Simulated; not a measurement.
## BAs: energy against volume

BAs (zinc blende, F-43m, 13.904 Å³/atom at rest, cube axes along x, y and z) under an equal strain ε along all three axes. PBE in a plane-wave DFT program (PAW, default set), 420 eV, 12×12×12 Γ-centred mesh, Fermi-Dirac smearing 0.05 eV; ions are relaxed within the symmetry of each cell.

Here V stands for volume and E for E less E0.

```csv
volume (Å³/atom),E less E0 (meV/atom),pressure (GPa)
12.690,?,?
13.087,21.89,9.02
13.288,12.13,6.54
13.491,5.31,4.22
13.697,1.31,2.04
13.904,0.00,0.00
14.114,1.27,-1.90
14.326,4.97,-3.68
14.539,11.01,-5.35
14.755,19.27,-6.90
```

Problem. Using the third-order Birch-Murnaghan form, a cubic in V^(-2/3), estimate the missing E at V = 12.690 from the other rows, showing the fit.

Solution. With u = V^(-2/3) - 0.173, the rows have u = 0.007069, 0.005249, 0.003456, 0.001683, -0.000055, -0.001775, -0.003469, -0.005128, -0.006771. Least squares gives E = 0.003 + 50.97·u + 429277·u² + 213799·u³. Residuals (row less fit): 0.000, 0.001, -0.005, 0.004, -0.001, 0.006, -0.013, 0.009, -0.002; standard error 0.008 (degrees of freedom: 5). Its minimum lies at u = -0.000059, so V0 = (0.172941)^(-3/2) = 13.90. There d²E/du² = 858500, so B0 = (4/9) × 13.90^(-7/3) × 858500 × 0.160218 = 131 GPa (the last factor turns the table's units into GPa). At the withheld row, u = 0.010806, so E = 0.003 + 50.97 × 0.010806 + 429277 × 0.010806² + 213799 × 0.010806³ = 50.950 meV/atom. The calculation gives 50.81 meV/atom, 0.140 meV/atom below the prediction (0.3 % of the range of E in the table). The row lies outside the fitted rows, so this is an extrapolation. From the scatter of the fitted rows alone, a prediction at this place has a standard error of 0.040 meV/atom, so the miss is 3.5 times that. Part of the miss comes from fitting the volumes as rounded in the table.

Other structures, which can take over under pressure, weren't tried. Rows are the converged runs of the series near zero and its far end; series whose fitted rows scatter by over a few per cent of the range, as at a crossing or softening among them, aren't shown in this form.
